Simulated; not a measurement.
The structure below, a hypothetical stacking of SnSe layers (the usual phase is Pnma), was relaxed with PBE-D3(BJ) (PAW; 420 eV plane waves; without spin-orbit coupling). It ended almost exactly in the rocksalt structure, with six Sn–Se bonds of 2.98 to 2.99 Å; the polar space group rests on a tiny remaining offset.

Space group I4mm (No. 107); a = b = 4.2270 Å, c = 5.9777 Å, α = β = γ = 90.00°

```csv
atom,site,symmetry,x,y,z
Sn,2a,4mm,0.0000,0.0000,0.7737
Se,2a,4mm,0.0000,0.0000,0.2746
```

Task: Write out a cell with all atoms.

Result: 
```
SnSe
1.0
    4.22700     0.00000     0.00000
    0.00000     4.22700     0.00000
    0.00000     0.00000     5.97772
Sn Se
2 2
Cartesian
  0.00000   0.00000   4.62477
  2.11350   2.11350   1.63590
  0.00000   0.00000   1.64122
  2.11350   2.11350   4.63008
```
This is the conventional cell.

Relaxations can't break the symmetry they start with, and stability was not tested. The program warned that a D3 coordination switch lies within reach, so dispersion energies are less smooth here.
